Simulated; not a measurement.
Consider ZrSi₂ (space group Cmcm, No. 63).

```yaml
crystal:
  lattice:
    - [1.85222, -7.39608, 0.00000]
    - [1.85222, 7.39608, 0.00000]
    - [0.00000, 0.00000, 3.67894]
  atoms:
    - { symbol: Si, position: [0.94684, 0.05316, 0.75000] }
    - { symbol: Si, position: [0.05316, 0.94684, 0.25000] }
    - { symbol: Si, position: [0.24979, 0.75021, 0.75000] }
    - { symbol: Si, position: [0.75021, 0.24979, 0.25000] }
    - { symbol: Zr, position: [0.60537, 0.39463, 0.75000] }
    - { symbol: Zr, position: [0.39463, 0.60537, 0.25000] }
```

The other end (x = 1) is TiSi$_{2}$ (space group Cmcm, No. 63): 14.35 Å³/atom, gap zero.

Computed with PBE/PAW, no SOC.

For the base:

The volume per atom comes out as 16.80 Å³.

Modification: Ti replaces 25.0 % of the Zr, ordered in a cell of 12 atoms (starting symmetry Pm) and fully relaxed.

Tabulated Pauling electronegativity and covalent radius: Zr 1.33, 1.75 Å; Ti 1.54, 1.60 Å.

Starting cell:

```
CELL_PARAMETERS angstrom
      0.00000     0.00000     3.63365
     -7.31770     0.00000     0.00000
      1.82943    -7.30505     0.00000
ATOMIC_POSITIONS crystal
  Si 0.75000 0.97342 0.89368
  Si 0.75000 0.47342 0.89368
  Si 0.25000 0.52658 0.10632
  Si 0.25000 0.02658 0.10632
  Si 0.75000 0.62489 0.49957
  Si 0.75000 0.12489 0.49957
  Si 0.25000 0.87511 0.50043
  Si 0.25000 0.37511 0.50043
  Zr 0.75000 0.80269 0.21074
  Zr 0.75000 0.30269 0.21074
  Zr 0.25000 0.69731 0.78926
  Ti 0.25000 0.19731 0.78926
```

Estimate the effect on the volume per atom and mixing energy.

The volume per atom decreases by 0.585 Å³ to 16.21 Å³; the mixing energy comes out as +0.01 eV/atom (to 0.01 eV only: unlike meshes or grids).

These are small ordered cells, not random alloys; other orderings at the same x differ. Stability against distortions was not tested. The final runs are not spin-polarised.
